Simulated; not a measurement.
A bare Pd wire along [110], 7 atoms a period, off equilibrium:

```
CELL_PARAMETERS angstrom
     17.00000     0.00000     0.00000
      0.00000    15.00000     0.00000
      0.00000     0.00000     2.78600
ATOMIC_POSITIONS crystal
  Pd 0.33612 0.50000 0.00000
  Pd 0.41806 0.36867 0.50000
  Pd 0.41806 0.63133 0.50000
  Pd 0.50000 0.50000 0.00000
  Pd 0.58194 0.36867 0.50000
  Pd 0.58194 0.63133 0.50000
  Pd 0.66388 0.50000 0.00000
```

These are PBE (plane waves to 420 eV, PAW) values and carry that method's errors. Mesh 1×1×22. No spin polarisation, so a magnetic state wasn't tested. Periodic along z alone, with about 11 Å of vacuum beside it. An idealised model, cut from the bulk lattice. Fermi–Dirac width 0.05 eV.

**Question.** What forces act on the atoms (eV/Å, in the order given)?

**Answer.** 
```json
[
 {"atom": "Pd1", "Fx": "0.527", "Fy": "0.000", "Fz": "0.000"},
 {"atom": "Pd2", "Fx": "0.280", "Fy": "0.365", "Fz": "0.000"},
 {"atom": "Pd3", "Fx": "0.280", "Fy": "-0.365", "Fz": "0.000"},
 {"atom": "Pd4", "Fx": "0.000", "Fy": "0.000", "Fz": "0.000"},
 {"atom": "Pd5", "Fx": "-0.280", "Fy": "0.365", "Fz": "0.000"},
 {"atom": "Pd6", "Fx": "-0.280", "Fy": "-0.365", "Fz": "0.000"},
 {"atom": "Pd7", "Fx": "-0.527", "Fy": "0.000", "Fz": "0.000"}
]
```
